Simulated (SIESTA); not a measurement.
Input and output of a self-consistent single point for the (111) slab of Pd (cut from a parent of space group no. 225; 6 atoms in the cell) (SIESTA).

Method of the run: GGA PBE, numerical atomic orbitals TZP, PseudoDojo PBE standard norm-conserving potentials (rewritten from UPF to PSML) in SIESTA.

The change in words: 6 atoms deep slab. Reference geometry:
```
Pd
1.0
    2.75890     0.00000     0.00000
    1.37945     2.38928     0.00000
    0.00000     0.00000    18.50530
Pd
3
Cartesian
  1.37945   0.79642   7.00000
  2.75890   1.59285   9.25269
  0.00000   0.00000  11.50530
```

Reference input (self-consistent single point, DFT, GGA PBE, numerical atomic orbitals TZP, PseudoDojo PBE standard norm-conserving potentials (rewritten from UPF to PSML)): XC.functional = GGA; XC.authors = PBE; potentials = PseudoDojo PBE standard; PAO.BasisSize = TZP; PAO.EnergyShift = 0.005 Ry; MeshCutoff = 350 Ry; kgrid.MonkhorstPack = 6 6 1; OccupationFunction = FD; ElectronicTemperature = 0.1 eV; MaxSCFIterations = 150; SCF.Mixer.Method = Broyden; SCF.Mixer.Weight = 0.25. This run's input differs from it in these lines:

```diff
@@ -4,3 +4,3 @@
 
-NumberOfAtoms                3
+NumberOfAtoms                6
 NumberOfSpecies              1
@@ -13,3 +13,3 @@
      1.379449000    2.389275000    0.000000000
-     0.000000000    0.000000000   18.505301000
+     0.000000000    0.000000000   25.263202000
 %endblock LatticeVectors
@@ -17,5 +17,8 @@
 %block AtomicCoordinatesAndAtomicSpecies
-     2.606777576    1.505023624   13.228083268  1
-     5.213562973    3.010051763   17.485045312  1
-     0.000000000    0.000000000   21.741867476  1
+     2.606777576    1.505023624   13.228090053  1
+     5.213562973    3.010051763   17.485065623  1
+     0.000000000    0.000000000   21.741897972  1
+     2.606777576    1.505023624   25.998634839  1
+     5.213562973    3.010051763   30.255467188  1
+     0.000000000    0.000000000   34.512442758  1
 %endblock AtomicCoordinatesAndAtomicSpecies
```

Output, abridged:

```
        iscf     Eharris(eV)        E_KS(eV)     FreeEng(eV)     dDmax    Ef(eV) dHmax(eV)
   scf:    1   -22073.054051   -22115.226997   -22115.602612  2.040107 -6.728286  4.162604
   scf:    2   -22045.198228   -22093.005515   -22093.398614  0.236358 -6.223036 40.758122
   scf:    3   -22098.482851   -22095.791467   -22096.185582  0.011528 -6.219078 38.254688
   scf:    4   -22114.043449   -22108.865454   -22109.295914  0.195117 -6.224378 16.991639
   scf:    5   -22117.963694   -22114.967788   -22115.389024  0.078041 -6.109739  5.284773
   [... 141 lines left out ...]
   scf:  147   -22115.781933   -22115.781940   -22116.200042  0.000162 -6.005051  0.004998
   scf:  148   -22115.781929   -22115.781936   -22116.200042  0.000123 -6.005089  0.004844
   scf:  149   -22115.781950   -22115.781944   -22116.200042  0.000178 -6.005019  0.003744
   scf:  150   -22115.781934   -22115.781941   -22116.200040  0.000167 -6.005024  0.014156
SCF_NOT_CONV: SCF did not converge in maximum number of steps (required).
SCF_NOT_CONV: SCF did not converge in maximum number of steps (required).
Geom step, scf iteration, dDmax, dHmax:    0   150      0.000167     0.001040
Geom step, scf iteration, dDmax, dHmax:    0   150      0.000167     0.001040

ABNORMAL_TERMINATION
ABNORMAL_TERMINATION
Stopping Program from Node:    0
Stopping Program from Node:    0
```

The run ended unconverged after 150 iterations. 

The starting cell has typed, rounded lattice constants, without a prior relaxation at this level. The slab is cut from that crystal, and its faces are unrelaxed. Its lattice was rescaled by up to half a per cent. Values carry the incompleteness of an atom-centred basis.

Cost on one core of a shared machine: roughly 10 min.
